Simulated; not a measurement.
Input:

```
CELL_PARAMETERS angstrom
      0.00000     2.75299     2.67040
      2.75299     0.00000     2.67040
      2.75299     2.75299     0.00000
ATOMIC_POSITIONS crystal
  Ga 0.00000 0.00000 0.00000
  P  0.25000 0.25000 0.25000
```

No spin polarisation.

The values are results of PBE, spin-orbit coupling left out, not measurements. Γ-centred 10×10×10 mesh, Fermi–Dirac width 0.05 eV.

Question: Estimate the hole mass.

Answer: 0.11 mₑ along z, 0.37 mₑ across (at Γ).

Question: Estimate the electron mass.

Answer: 0.96 mₑ along k, 0.23 mₑ across (off the special points).

The levels and masses belong to the bands next to the band gap. The cells carry an imposed strain or load. Masses are band curvatures over ±0.01 Å⁻¹ around the edge. Along k means along the line from Γ to the band edge. No phonon test of stability was made. The cell was made from GaP in the zinc blende structure (space group F-43m, No. 216) by this change: uniaxial strain ε_zz = −3.00 %.
